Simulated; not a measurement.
What biaxial strain −2.50 %, plane normal [111], relaxed out of plane does to KZnF3

The parent structure is KZnF₃ in the cubic perovskite structure (space group Pm-3m, No. 221; a = 4.052 Å). Axes: x, y, z lie along the cube axes.

The change: compressive biaxial strain of 2.50 % in the plane normal to [111], as in epitaxy on a mismatched substrate; the out-of-plane cell vector and the atoms relax.

All numbers come from PBEsol (PAW, no spin-orbit coupling). k-mesh 8×8×8 (Γ-centred); smearing 0.05 eV (Fermi–Dirac).

| quantity | base | changed | shift |
|---|---|---|---|
| space group | Pm-3m (No. 221) | R-3m (No. 166) | – |
| shortest interatomic distance | 2.026 Å | 2.009 Å | -0.017 Å |
| energy relative to the base (free energy F) | 0 meV/atom | +7.0 meV/atom | +7.0 meV/atom |
| pressure (mean of the normal stresses, compression positive) | 0.01 GPa | 2.27 GPa | +2.267 GPa |
| band gap | 3.71 eV | 3.77 eV | +0.06 eV |
| gap character | – | indirect, T → Γ | – |
| out-of-plane strain | – | +2.43 % | – |
| ratio −ε⊥/ε∥ | – | 0.97 | – |
| mean in-plane stress (compression positive) | – | +3.4 GPa | – |

Final structure (turned so that z lies along the plane normal):

```yaml
crystal:
  lattice:
    - [5.58751, 0.00000, 0.00000]
    - [2.79376, 4.83893, 0.00000]
    - [2.79376, -1.61298, 2.39653]
  atoms:
    - { symbol: K, position: [0.00000, 0.00000, 0.00000] }
    - { symbol: Zn, position: [0.00000, 0.50000, 0.50000] }
    - { symbol: F, position: [0.50000, 0.00000, 0.00000] }
    - { symbol: F, position: [0.00000, 0.50000, 0.00000] }
    - { symbol: F, position: [0.50000, 0.50000, 0.00000] }
```

No phonon test of stability was made. Many cubic perovskites are stable only at high temperature; tilts and polar distortions were not tested. Labels are those of the standard path for the cell's own space group.
